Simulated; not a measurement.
Consider interstitial Cu in Ta3N5 (Cmcm), charge state +1. Calculation: PBE, PAW (plane waves to 420 eV).

96-site cell at the relaxed PBE lattice, the Γ point alone, smearing 0.01 eV, spin-restricted, no finite-size correction. Static, classical nuclei. Spin-orbit coupling is left out. The charge state is imposed; whether it is stable for some Fermi level was not computed. Sites that were not tried may lie lower.

Barriers: single points on a 2×2×2 k-point mesh shifted by half a step at the bands' geometries (they differ from the bands' own by up to 0.06 eV, and are uncertain by about as much).

Relaxed starting cell (atoms counted from 1):

```xyz
97
Lattice="11.7046 0.0000 0.0000 0.0000 10.3054 0.0000 0.0000 0.0000 10.3394" Properties=species:S:1:pos:R:3 pbc="T T T"
Ta     1.9580     3.1303     2.5566
Ta     5.8537     3.1198     2.5700
Ta     9.7494     3.1302     2.5567
Ta     0.0014     2.0195     7.7783
Ta     3.9091     2.0160     7.7658
Ta     7.7981     2.0158     7.7658
Ta     0.0015     1.3556     4.5017
Ta     3.9137     1.3543     4.5241
Ta     7.7936     1.3545     4.5242
Ta     1.9926     3.7096     5.7436
Ta     5.8536     3.7666     5.7789
Ta     9.7146     3.7094     5.7439
Ta     1.9569     3.7760     9.6890
Ta     5.8537     3.7692     9.6940
Ta     9.7505     3.7760     9.6890
Ta     0.0014     1.3821     0.6259
Ta     3.9043     1.3774     0.6259
Ta     7.8030     1.3775     0.6259
N      2.0067     4.6692     3.9359
N      5.8537     4.6600     3.9388
N      9.7009     4.6691     3.9360
N      0.0017     0.5109     6.3691
N      3.9065     0.4798     6.3811
N      7.8006     0.4796     6.3812
N      0.0016     0.4886     9.1117
N      3.9086     0.4774     9.1121
N      7.7986     0.4773     9.1121
N      1.9412     4.6675     1.2115
N      5.8539     4.6604     1.2171
N      9.7660     4.6674     1.2116
N      0.0014     3.2495     5.9517
N      3.9207     3.1812     5.9464
N      7.7865     3.1808     5.9463
N      1.9550     1.9711     4.4059
N      5.8537     1.9503     4.3920
N      9.7524     1.9710     4.4059
N      1.9521     1.9613     0.7633
N      5.8537     1.9533     0.7665
N      9.7554     1.9612     0.7633
N      0.0014     3.2029     9.5675
N      3.9022     3.1846     9.5749
N      7.8052     3.1844     9.5749
N      1.9569     2.6581     7.7557
N      5.8536     2.6626     7.7704
N      9.7505     2.6581     7.7556
N      0.0014     2.4912     2.5818
N      3.9021     2.4715     2.5794
N      7.8053     2.4713     2.5794
Ta     0.0014     8.2707     2.5676
Ta     3.9136     8.2710     2.5726
Ta     7.7940     8.2710     2.5727
Ta     1.9580     7.2143     7.7531
Ta     5.8538     7.1740     7.7416
Ta     9.7494     7.2144     7.7531
Ta     1.9645     6.5461     4.4917
Ta     5.8537     6.5216     4.5395
Ta     9.7430     6.5459     4.4919
Ta     0.0015     8.9427     5.8035
Ta     3.9051     8.9253     5.8013
Ta     7.8024     8.9252     5.8012
Ta     0.0015     8.9275     9.7181
Ta     3.9103     8.9254     9.7159
Ta     7.7972     8.9253     9.7158
Ta     1.9552     6.5262     0.6142
Ta     5.8537     6.5155     0.6170
Ta     9.7522     6.5261     0.6142
N      0.0016     9.8250     3.9276
N      3.8998     9.8071     3.9370
N      7.8075     9.8072     3.9371
N      1.9124     5.6267     6.4065
N      5.8539     5.6296     6.3875
N      9.7945     5.6266     6.4066
N      1.9550     5.6454     9.1048
N      5.8537     5.6326     9.1075
N      9.7527     5.6454     9.1048
N      0.0015     9.8304     1.2266
N      3.9032     9.8145     1.2198
N      7.8042     9.8146     1.2197
N      1.9496     8.3318     5.9175
N      5.8537     8.3327     5.9246
N      9.7579     8.3318     5.9176
N      0.0014     7.1254     4.3774
N      3.9028     7.0989     4.3916
N      7.8047     7.0990     4.3916
N      0.0014     7.1257     0.7562
N      3.9034     7.1066     0.7629
N      7.8041     7.1068     0.7626
N      1.9553     8.3475     9.5646
N      5.8537     8.3372     9.5562
N      9.7522     8.3476     9.5644
N      0.0015     7.9079     7.7515
N      3.9030     7.8213     7.7404
N      7.8045     7.8211     7.7404
N      1.9526     7.6208     2.5821
N      5.8538     7.6315     2.5798
N      9.7548     7.6208     2.5820
Cu     0.0012     5.2990     6.6313
```
Cell charge +1.

End state 1 differs by these moves (Å; atoms that move under 0.08 Å are left out):

```tsv
atom	element	Δx	Δy	Δz
10	Ta	-0.04	0.07	0.06
12	Ta	0.04	0.07	0.06
13	Ta	0.04	-0.07	0.06
15	Ta	-0.04	-0.07	0.06
97	Cu	0.00	0.00	2.23
```

Q: Estimate the forward and backward barriers to end state 1 that PBE, PAW returns for this input.

A: forward 0.34 eV, backward 0.34 eV; at the saddle point atom 97 has neighbours 2 N at 2.26, 2 N at 2.29, N at 2.65, 2 N at 2.76; 2 Ta at 2.80 Å. The check of the saddle point's order was inconclusive, and it lies on a symmetry element of the cell, where a band can be held.

End state 2 differs by these moves (Å; atoms that move under 0.08 Å are left out):

| atom | element | Δx | Δy | Δz |
|---|---|---|---|---|
| 10 | Ta | -0.03 | 0.04 | 0.09 |
| 12 | Ta | 0.03 | 0.04 | 0.09 |
| 19 | N | -0.09 | 0.00 | -0.02 |
| 21 | N | 0.09 | 0.00 | -0.02 |
| 31 | N | 0.00 | -0.08 | 0.00 |
| 46 | N | 0.00 | -0.11 | -0.01 |
| 55 | Ta | 0.03 | 0.04 | 0.09 |
| 57 | Ta | -0.03 | 0.04 | 0.09 |
| 70 | N | 0.09 | 0.00 | -0.02 |
| 72 | N | -0.09 | 0.00 | -0.02 |
| 82 | N | 0.00 | -0.08 | 0.00 |
| 91 | N | 0.00 | -0.11 | -0.01 |
| 97 | Cu | 0.00 | -0.31 | -2.94 |

Q: What is the computed forward and backward barriers to end state 2 (PBE, PAW)?

A: forward 1.21 eV, backward 1.21 eV; at the saddle point atom 97 has neighbours 2 N at 2.06, 4 N at 2.36; 4 Ta at 2.59 Å. The check of the saddle point's order was inconclusive, and it lies on a symmetry element of the cell, where a band can be held.
